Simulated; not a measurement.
Pressure series in TaC

The reference is TaC in the rock salt structure (space group Fm-3m, No. 225; a = 4.4758 Å).

Cell and atoms are relaxed at each pressure.

Computed with PBE (PAW; 420 eV plane waves; no SOC).

Notes on the quantities. enthalpy: H = E + PV relative to the base's energy.

```csv
variant,lattice parameter a,enthalpy
base,4.476 Å,–
−2 GPa,4.485 Å,-0.14 eV/atom
−1 GPa,4.480 Å,-0.07 eV/atom
0.9 GPa,4.472 Å,+0.06 eV/atom
2.1 GPa,4.466 Å,+0.15 eV/atom
4.5 GPa,4.456 Å,+0.31 eV/atom
9 GPa,4.437 Å,+0.62 eV/atom
15 GPa,4.413 Å,+1.03 eV/atom
22.5 GPa,4.386 Å,+1.52 eV/atom
30 GPa,4.360 Å,+2.01 eV/atom
```

Relaxations can't break the symmetry they start with, and stability was not tested. The cell may lie outside the range where this phase exists.
